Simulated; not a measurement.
```yaml
crystal:
  lattice:
    - [24.98699, 0.00000, 0.00000]
    - [12.49349, 13.25135, -2.20856]
    - [0.00000, 0.00000, 4.41712]
  atoms:
    - { symbol: Ba, position: [0.00027, 0.99985, 0.02494] }
    - { symbol: F, position: [0.06205, 0.99971, 0.51968] }
    - { symbol: F, position: [0.18610, 0.99853, 0.60630] }
    - { symbol: Ba, position: [0.04188, 0.16415, 0.61360] }
    - { symbol: F, position: [0.10385, 0.16541, 0.13142] }
    - { symbol: F, position: [0.97824, 0.16617, 0.09123] }
    - { symbol: Ba, position: [0.25007, 0.00005, 0.15224] }
    - { symbol: F, position: [0.31482, 0.00162, 0.70052] }
    - { symbol: F, position: [0.43871, 0.99994, 0.79642] }
    - { symbol: Ba, position: [0.29294, 0.16696, 0.86498] }
    - { symbol: F, position: [0.35454, 0.16630, 0.38549] }
    - { symbol: F, position: [0.22085, 0.17068, 0.31576] }
    - { symbol: Ba, position: [0.07471, 0.33642, 0.23044] }
    - { symbol: F, position: [0.16050, 0.33612, 0.94951] }
    - { symbol: F, position: [0.27420, 0.33664, 0.04498] }
    - { symbol: Ba, position: [0.12799, 0.49875, 0.19479] }
    - { symbol: F, position: [0.18523, 0.50145, 0.68352] }
    - { symbol: F, position: [0.05351, 0.49132, 0.62140] }
    - { symbol: Ba, position: [0.50027, 0.99985, 0.29285] }
    - { symbol: F, position: [0.56205, 0.99971, 0.79798] }
    - { symbol: F, position: [0.68610, 0.99853, 0.71018] }
    - { symbol: Ba, position: [0.54188, 0.16414, 0.86853] }
    - { symbol: F, position: [0.60385, 0.16542, 0.35197] }
    - { symbol: F, position: [0.47824, 0.16618, 0.39293] }
    - { symbol: Ba, position: [0.33466, 0.33294, 0.53717] }
    - { symbol: F, position: [0.39745, 0.33383, 0.03911] }
    - { symbol: F, position: [0.52093, 0.32771, 0.94255] }
    - { symbol: Ba, position: [0.37228, 0.50201, 0.16669] }
    - { symbol: F, position: [0.43994, 0.50504, 0.69350] }
    - { symbol: F, position: [0.31255, 0.49990, 0.66959] }
    - { symbol: Ba, position: [0.16582, 0.66759, 0.80805] }
    - { symbol: F, position: [0.22723, 0.66477, 0.30050] }
    - { symbol: F, position: [0.34291, 0.66674, 0.38333] }
    - { symbol: Ba, position: [0.20804, 0.83322, 0.46334] }
    - { symbol: F, position: [0.27746, 0.82960, 0.99538] }
    - { symbol: F, position: [0.14575, 0.83342, 0.94075] }
    - { symbol: Ba, position: [0.75007, 0.00005, 0.16576] }
    - { symbol: F, position: [0.81482, 0.00162, 0.61906] }
    - { symbol: F, position: [0.93871, 0.99994, 0.52146] }
    - { symbol: Ba, position: [0.79294, 0.16696, 0.61996] }
    - { symbol: F, position: [0.85454, 0.16629, 0.09878] }
    - { symbol: F, position: [0.72085, 0.17068, 0.17291] }
    - { symbol: Ba, position: [0.57471, 0.33642, 0.42394] }
    - { symbol: F, position: [0.66050, 0.33612, 0.70457] }
    - { symbol: F, position: [0.77420, 0.33664, 0.60962] }
    - { symbol: Ba, position: [0.62799, 0.49876, 0.62195] }
    - { symbol: F, position: [0.68523, 0.50144, 0.13590] }
    - { symbol: F, position: [0.55351, 0.49132, 0.18788] }
    - { symbol: Ba, position: [0.42419, 0.66247, 0.04580] }
    - { symbol: F, position: [0.48076, 0.67140, 0.58333] }
    - { symbol: F, position: [0.60377, 0.66660, 0.67848] }
    - { symbol: Ba, position: [0.45826, 0.83568, 0.68565] }
    - { symbol: F, position: [0.52161, 0.83379, 0.20946] }
    - { symbol: F, position: [0.39592, 0.83324, 0.16342] }
    - { symbol: Ba, position: [0.83466, 0.33294, 0.11373] }
    - { symbol: F, position: [0.89745, 0.33383, 0.61268] }
    - { symbol: F, position: [0.02093, 0.32772, 0.70313] }
    - { symbol: Ba, position: [0.87227, 0.50201, 0.65330] }
    - { symbol: F, position: [0.93994, 0.50504, 0.12951] }
    - { symbol: F, position: [0.81256, 0.49990, 0.14829] }
    - { symbol: Ba, position: [0.66582, 0.66759, 0.17749] }
    - { symbol: F, position: [0.72723, 0.66477, 0.68223] }
    - { symbol: F, position: [0.84290, 0.66674, 0.60137] }
    - { symbol: Ba, position: [0.70804, 0.83322, 0.68787] }
    - { symbol: F, position: [0.77746, 0.82960, 0.15220] }
    - { symbol: F, position: [0.64575, 0.83342, 0.21066] }
    - { symbol: Ba, position: [0.92419, 0.66247, 0.93463] }
    - { symbol: F, position: [0.98076, 0.67139, 0.40603] }
    - { symbol: F, position: [0.10377, 0.66659, 0.30607] }
    - { symbol: Ba, position: [0.95826, 0.83568, 0.46801] }
    - { symbol: F, position: [0.02161, 0.83379, 0.94231] }
    - { symbol: F, position: [0.89592, 0.83324, 0.98781] }
```

Relaxed with PBE.

Q: Which line defects does this cell hold, and where do they run?

A: BaF2 (fluorite), {110} screw dipole: two lines along the third cell vector, Burgers vector (0.00, 0.00, 4.42) Å and its opposite, glide plane {110}, near (x, y) = (31, 7) Å and (19, 7) Å.
